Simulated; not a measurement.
Starting geometry of a relaxation of a model of amorphous Hf18O39In2, as a machine-learned potential (CHGNet) left it. It is a model cell: composition and starting density were chosen by hand, and all elements were melted together.

```
Hf18In2O39
1.0
    9.15641     0.00000     0.00000
    0.00000     9.15641     0.00000
    0.00000     0.00000     9.15641
Hf O In
18 39 2
Cartesian
  6.84138   5.41315   6.28483
  0.77504   1.87367   1.23319
  5.24481   0.44169   5.07253
  2.27425   8.78202   3.57630
  4.52627   7.04215   8.13895
  1.50506   7.75324   0.60780
  2.25050   0.67245   6.74881
  7.33521   8.41675   7.48508
  6.34994   3.28063   2.92335
  1.24355   3.53256   4.18918
  3.21410   4.67488   1.01345
  8.40814   2.51893   7.44337
  4.41285   3.38986   6.49521
  8.22152   5.34527   0.16620
  5.19003   6.49765   2.77740
  8.40839   6.63449   3.42915
  7.04638   0.29403   1.43478
  8.45356   1.13654   4.29834
  7.06105   4.71719   1.67827
  5.68950   8.68890   9.08830
  1.78737   3.67750   2.16087
  2.55945   0.55599   1.52826
  1.90732   8.08674   5.71782
  8.94235   3.43063   0.07471
  4.41853   8.05349   3.84101
  1.31492   1.52245   8.38628
  0.01621   9.08515   1.22993
  6.72628   6.37723   8.16585
  6.57168   5.64425   4.18914
  4.55105   4.51016   2.67047
  3.83531   3.40963   8.81217
  6.58829   3.47206   7.05071
  7.97652   7.11734   5.83714
  3.25542   0.87615   4.89213
  9.13347   7.40956   8.25366
  2.96941   8.44286   8.27611
  5.34700   2.62041   4.80054
  0.63137   5.47132   4.39270
  7.68506   1.01185   8.59827
  4.62201   6.26902   0.82524
  6.63418   0.51271   3.58893
  7.35749   0.78525   6.06554
  5.60665   1.87953   1.58465
  0.10215   6.30706   1.57133
  4.15672   1.43575   7.13023
  2.49629   7.17013   2.31030
  5.46916   8.13446   6.55087
  0.59415   1.84384   5.93615
  6.87486   7.49307   2.23104
  8.06080   1.95437   2.17491
  8.72079   4.79223   7.13114
  1.16825   1.52785   3.41291
  0.14929   8.37791   3.77820
  2.29041   5.96012   8.84838
  2.69139   3.70672   5.53871
  8.23061   3.19074   4.27580
  4.77222   5.43869   6.76318
  0.84768   6.41653   6.45678
  4.12793   1.23456   0.18897
```

The numbers are results of PBE, scalar-relativistic without spin-orbit coupling (plane waves to 420 eV, PAW), not measurements. Sampling: the zone centre alone; Fermi-Dirac width 0.02 eV; no spin polarisation. The cell may change its shape at fixed volume.

Neighbours within Hf-Hf 3.34 Å, Hf-O 2.52 Å, Hf-In 3.23 Å, O-O 1.58 Å, O-In 2.50 Å, In-In 3.12 Å count as bonded. Two cations that share two anions don't count as bonded, nor two that share one unless they lie closer than Hf-Hf 3.25 Å, Hf-In 3.15 Å, In-In 3.04 Å.

**Question.** What does the relaxation do?

**Answer.** The energy falls by 24 meV/atom in 26 steps, and the largest force component goes from 0.52 to 0.015 eV/Å. The calculation finished and met its thresholds. Stress components of up to 3.8 GPa stay. Mean coordination at one set of cut-offs (metal atoms count anions alone where O, N, F or Cl are present): Hf 6.28 to 6.17, O 3.15 to 3.15, In 5.00 to 6.00.

**Question.** Which 6 atoms move most, and how (Å, apart from the cell's own change and a common shift)?

**Answer.** 
```tsv
atom	dx	dy	dz
O56	0.42	-0.07	0.81
O48	-0.09	-0.68	0.33
O35	0.20	0.48	-0.20
O26	0.45	0.00	0.32
Hf4	0.27	-0.43	0.02
Hf9	-0.45	-0.08	-0.15
```
